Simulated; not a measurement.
Starting structure for Co on monolayer 1H WS2, one in a 3x3 cell, started at the site 'over W at depth 1.6 Å'.

```
CELL_PARAMETERS angstrom
      9.56220     0.00000     0.00000
     -4.78110     8.28111     0.00000
      0.00000     0.00000    22.50000
ATOMIC_POSITIONS crystal
  W  0.11111 0.22222 0.50000
  W  0.11111 0.55556 0.50000
  W  0.11111 0.88889 0.50000
  W  0.44444 0.22222 0.50000
  W  0.44444 0.55556 0.50000
  W  0.44444 0.88889 0.50000
  W  0.77778 0.22222 0.50000
  W  0.77778 0.55556 0.50000
  W  0.77778 0.88889 0.50000
  S  0.22222 0.11111 0.56983
  S  0.22222 0.44444 0.56983
  S  0.22222 0.77778 0.56983
  S  0.55556 0.11111 0.56983
  S  0.55556 0.44444 0.56983
  S  0.55556 0.77778 0.56983
  S  0.88889 0.11111 0.56983
  S  0.88889 0.44444 0.56983
  S  0.88889 0.77778 0.56983
  S  0.22222 0.11111 0.43017
  S  0.22222 0.44444 0.43017
  S  0.22222 0.77778 0.43017
  S  0.55556 0.11111 0.43017
  S  0.55556 0.44444 0.43017
  S  0.55556 0.77778 0.43017
  S  0.88889 0.11111 0.43017
  S  0.88889 0.44444 0.43017
  S  0.88889 0.77778 0.43017
  Co 0.11111 0.22222 0.63650
```

Computed with PBE (plane waves to 420 eV, PAW).

Model: 28-atom slab, 2x2x1 mesh, Fermi-Dirac 0.01 eV, dipole correction, 1 atoms held, the rest relaxed; no symmetry held; spin-polarised, no spin-orbit, no U, no dispersion correction. Held atoms (counted from 1): 5.

Task: Which atoms move most when this structure relaxes, how far, and what energy is gained?

Result: the energy falls by 0.96 eV. At the end it is bonded to 3 S + W. In PBE it is, or lies within 0.03 eV of, the lowest of the starts that converged. Moves over a fifth of the largest (Å, atoms counted from 1):

```tsv
atom	Δx	Δy	Δz
Co28	-0.02	-0.04	-0.52
S16	-0.09	-0.01	0.07
```

Path of the relaxation:

```csv
step,E − E_final (eV),largest force component (eV/Å)
1,0.956,1.285
2,0.754,2.694
3,0.330,1.954
4,0.036,0.820
6,0.000,0.036
7,0.000,0.014
```
